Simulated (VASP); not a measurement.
## Sn: energy against the displacement of an atom

Sn (diamond, Fd-3m, 34.932 Å³/atom and stress up to 0.04 GPa in the relaxed cell, cube axes along x, y and z) under a displacement u of the Sn atom at (1.634, 1.634, 1.634) Å, one of 2 in the cell, and of all its periodic images, along (0, 0, 1). PBEsol in VASP (plane waves, PAW), 480 eV, 8×8×8 Γ-centred mesh, Methfessel-Paxton smearing 0.10 eV; the cell and the other atoms are held.

Here q stands for square of the displacement and y for E less E0.

```
square of the displacement (Å²)  E less E0 (meV/cell)
-------------------------------  --------------------
0.0000                                            0.0
0.0004                                            1.5
0.0016                                            5.8
0.0049                                           16.9
0.0324                                              ?
```

Q: Fit y against q with a straight line, and predict the withheld value at q = 0.0324.

A: Means: q 0.0017250, y 6.05. About the means, the sum of products is 0.050945 and the sum of squares of q is 1.4827e-5; the slope is their ratio. Least squares gives y = 0.12 + 3436·q. Residuals (row less fit): -0.12, 0.01, 0.18, -0.06; standard error 0.16 (degrees of freedom: 2). By the symmetry of the site, the energy is the same for u and −u. Twice the slope is the force constant of this zone-centre displacement, 6.87 ± 0.08 eV/Å². At the withheld row, y = 0.12 + 3436 × 0.0324 = 111.45 meV/cell. The calculation gives 112.7 meV/cell, 1.25 meV/cell above the prediction (1.1 % of the range of y in the table). The row lies outside the fitted rows, so this is an extrapolation. From the scatter of the fitted rows alone, a prediction at this place has a standard error of 1.28 meV/cell, so the miss is 1.0 times that.

A polynomial of degree 2 through the 6 other runs of the series gives 112.8 there. The straight line's miss is no larger than the scatter of its few rows near zero allows, so it doesn't by itself show curvature. This level leaves no gap over 0.05 eV at displacement 0.000, 0.020, 0.040, 0.070, 0.180 Å. Sn is here grey tin, stable below 13 °C. Rows are the converged runs of the series near zero and its far end, less any whose ions stayed unrelaxed beside relaxed ones; series whose fitted rows scatter by over a few per cent of the range, as at a crossing or softening among them, aren't shown in this form. Most that stay on the fit to the last digits aren't either.
